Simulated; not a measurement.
Cs2AgBiBr6: response to strain

The parent structure is Cs2AgBiBr6 (space group Fm-3m, No. 225).

```yaml
crystal:
  lattice:
    - [0.00000, 5.59369, 5.59369]
    - [5.59369, 0.00000, 5.59369]
    - [5.59369, 5.59369, 0.00000]
  atoms:
    - { symbol: Bi, position: [0.00000, 0.00000, 0.00000] }
    - { symbol: Ag, position: [0.50000, 0.50000, 0.50000] }
    - { symbol: Cs, position: [0.25000, 0.25000, 0.25000] }
    - { symbol: Cs, position: [0.75000, 0.75000, 0.75000] }
    - { symbol: Br, position: [0.25391, 0.74609, 0.25391] }
    - { symbol: Br, position: [0.25391, 0.74609, 0.74609] }
    - { symbol: Br, position: [0.74609, 0.25391, 0.74609] }
    - { symbol: Br, position: [0.74609, 0.25391, 0.25391] }
    - { symbol: Br, position: [0.25391, 0.25391, 0.74609] }
    - { symbol: Br, position: [0.74609, 0.74609, 0.25391] }
```

Cartesian axes are those of the cell as printed.

Strains are applied to the cell, with its other strains held at zero, and atomic positions relax only as far as the symmetry of the strained cell (I4/mmm) allows. The octahedra therefore can't tilt, though the real crystal turns from cubic to a tilted tetragonal phase on cooling.

Computed with DFT with PBEsol, PAW potentials and a 420 eV plane-wave cutoff, no SOC.

Candidates:
(a) uniaxial strain ε_zz = +2.25 %
(b) uniaxial strain ε_zz = +1.50 %
(c) uniaxial strain ε_zz = +0.75 %
(d) uniaxial strain ε_zz = +3.00 %

Task: Order them by largest internal atomic displacement, highest first.

Result: (d) uniaxial strain ε_zz = +3.00 % (0.054 Å), (a) uniaxial strain ε_zz = +2.25 % (0.040 Å), (b) uniaxial strain ε_zz = +1.50 % (0.025 Å), (c) uniaxial strain ε_zz = +0.75 % (0.012 Å)

No phonon test of stability was made.
